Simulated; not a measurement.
Input:

```yaml
crystal:
  lattice:
    - [0.00000, 3.20225, 3.20225]
    - [3.20225, 0.00000, 3.20225]
    - [3.20225, 3.20225, 0.00000]
  atoms:
    - { symbol: In, position: [0.00000, 0.00000, 0.00000] }
    - { symbol: Sb, position: [0.25000, 0.25000, 0.25000] }
```

Level of theory: PBE with spin-orbit coupling, rigid bands (plane waves, PAW). Condition of this run: hydrostatic pressure of 2.6 GPa (compression positive) (the target of the relaxation). Cell: cell and atoms relaxed with PBEsol, then loaded as said.

### Question
Is this a good metal at this level?

### Answer
No. No gap shows, but r2SCAN opens one on the same cell, so the missing gap may be the functional's error (that test had no spin-orbit coupling). N(E_F) = 0.0020 states/eV a cell at 300 K and the Drude plasma energy along the best axis is 0.141 eV, tens of times under that of a simple or noble metal (several eV).
